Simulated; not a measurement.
Start of a relaxation of a free linear chain of Ta atoms:

```yaml
crystal:
  lattice:
    - [11.00000, 0.00000, 0.00000]
    - [0.00000, 11.00000, 0.00000]
    - [0.00000, 0.00000, 4.80000]
  atoms:
    - { symbol: Ta, position: [0.50000, 0.50000, 0.00000], spin: 1.0 }
    - { symbol: Ta, position: [0.50000, 0.50000, 0.50000], spin: 1.0 }
```

Calculation: PBE (plane waves to 420 eV, PAW). Mesh 1×1×64. Collinear spin, started with parallel moments. Isolated but for its images some 11 Å away. A hypothetical model. Values not marked SOC lack spin–orbit coupling. Fermi–Dirac width 0.02 eV. The period is free. Symmetry keeps the atoms evenly spaced on a straight line, so pairing and zigzag distortions are not tested.

Problem. What does it relax into, and how much energy is released?

Solution. The free energy falls by 0.008 eV a period. The chain stays ferromagnetic, with 2.2 μB a period (the cell below lists positions only).

```yaml
crystal:
  lattice:
    - [11.00000, 0.00000, 0.00000]
    - [0.00000, 11.00000, 0.00000]
    - [0.00000, 0.00000, 4.84605]
  atoms:
    - { symbol: Ta, position: [0.50000, 0.50000, 0.00000] }
    - { symbol: Ta, position: [0.50000, 0.50000, 0.50000] }
```
